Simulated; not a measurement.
System: LiGaO2 (R-3m, No. 166, 4 atoms in the cell; start mp-8002; another space group than a measured phase of this formula). Method: PBE-D3(BJ) (PAW).

Settings: plane-wave cutoff 500 eV, 16×16×16 k mesh, Fermi–Dirac smearing 0.05 eV, scalar-relativistic PAW data made under PBE.

Cell (relaxed at this level):

```yaml
crystal:
  lattice:
    - [1.46075, 0.84336, 4.79223]
    - [-1.46075, 0.84336, 4.79223]
    - [0.00000, -1.68673, 4.79223]
  atoms:
    - { symbol: Li, position: [0.00000, 0.00000, 0.00000] }
    - { symbol: Ga, position: [0.50000, 0.50000, 0.50000] }
    - { symbol: O, position: [0.75714, 0.75714, 0.75714] }
    - { symbol: O, position: [0.24286, 0.24286, 0.24286] }
```

Task: What does this level give for the band gap?

Result: 
- band gap: 3.99 eV (on the SCF k mesh)

Note: the relaxation could not lower the start's symmetry, so the cell can be a saddle point above a distorted one.

Spin–orbit coupling is not included.

Cost on a shared machine: around 2.4 core-minutes (rough).

A start named mp-… is a Materials Project structure, which need not be a measured phase.
